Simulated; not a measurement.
## BaO2 (I4/mmm, No. 139): lattice parameter c by level of theory

No measured value is used here.

Put these levels in order of the lattice parameter c that they give for BaO2 (I4/mmm, No. 139), smallest first: HSE06, LDA, PBEsol.

LDA (6.641 Å), PBEsol (6.754 Å), HSE06 (6.861 Å)

K meshes differ between the levels. The program's density-functional and Hartree–Fock values are scalar-relativistic unless marked +SOC, with PAW data made under PBE.
